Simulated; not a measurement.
The starting structures come from a database of crystals and need not be the phases stable at ambient conditions.

## Evanescent states of LaTeCl (P4/nmm, not sure to be the ambient phase, 6 atoms a cell, 28.8 Å³ an atom) along the normal of (111)

The numbers are results of r2SCAN (plane waves, PAW), not measurements.

No gap correction and no spin-orbit coupling; mid-gap values are interpolated between computed energies.

Energies count from the valence-band top; κ is the least over a 6×4 mesh across the current.

```json
[
 {"E (eV)": "0.04", "κ (1/Å)": "0.059", "where": "Γ"},
 {"E (eV)": "0.10", "κ (1/Å)": "0.081", "where": "Γ"},
 {"E (eV)": "0.17", "κ (1/Å)": "0.097", "where": "Γ"},
 {"E (eV)": "0.24", "κ (1/Å)": "…", "where": "Γ"},
 {"E (eV)": "0.32", "κ (1/Å)": "…", "where": "Γ"},
 {"E (eV)": "0.39", "κ (1/Å)": "0.130", "where": "Γ"},
 {"E (eV)": "0.46", "κ (1/Å)": "…", "where": "Γ"},
 {"E (eV)": "0.53", "κ (1/Å)": "…", "where": "Γ"},
 {"E (eV)": "0.59", "κ (1/Å)": "…", "where": "Γ"},
 {"E (eV)": "0.67", "κ (1/Å)": "…", "where": "Γ"},
 {"E (eV)": "0.73", "κ (1/Å)": "…", "where": "Γ"},
 {"E (eV)": "0.81", "κ (1/Å)": "0.130", "where": "Γ"},
 {"E (eV)": "0.88", "κ (1/Å)": "0.103", "where": "Γ"},
 {"E (eV)": "0.94", "κ (1/Å)": "0.063", "where": "Γ"}
]
```

Problem. Fill in the missing entries.

Solution. 
- 0.24, κ (1/Å): 0.110
- 0.32, κ (1/Å): 0.121
- 0.46, κ (1/Å): 0.138
- 0.53, κ (1/Å): 0.146
- 0.59, κ (1/Å): 0.152
- 0.67, κ (1/Å): 0.158
- 0.73, κ (1/Å): 0.152
